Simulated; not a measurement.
KTaO3 under load (space group R-3m), PBEsol with spin-orbit coupling, rigid bands. Condition of this run: uniaxial stress along [111] of -1 GPa (compression positive) (the target of the relaxation). Band gap 1.99 eV, N_c = 1.35e19 cm⁻³ and N_v = 4.10e20 cm⁻³ at 300 K, conductivity masses of 0.460 mₑ (electrons) and 2.06 mₑ (holes). Take k_BT = 0.02585 eV.

Q: Find the intrinsic carrier density and the intrinsic Fermi level.

A: n_i = √(N_c N_v) exp(−E_g/2k_BT) = 7.44e19 × exp(−38.49) = 1.4e3 cm⁻³. The level lies (k_BT/2) ln(N_v/N_c) = 44 meV from mid-gap (positive towards the conduction band). Each 0.1 eV added to the gap lowers n_i by a factor of 6.9.

Q: A film of it is 5 nm thick. Estimate the confinement energies in an infinite well.

A: ħ²π²/(2m t²) = 0.376 eV·nm²/(m/mₑ × t²) gives 32.7 meV for electrons and 7.30 meV for holes, so the gap would widen to about 2.03 eV. Finite barriers and nonparabolic bands lower this, and with several valleys or bands the heaviest mass along the normal sets the lowest level, not this average.

Q: What thermal injection velocity √(2k_BT/πm) limits a ballistic channel?

A: 7.93e6 cm/s for electrons and 3.75e6 cm/s for holes, a ratio of √(m_h/m_e) = 2.12, for dilute carriers.

Rigid bands with the computed gap; masses take one relaxation time for all states.
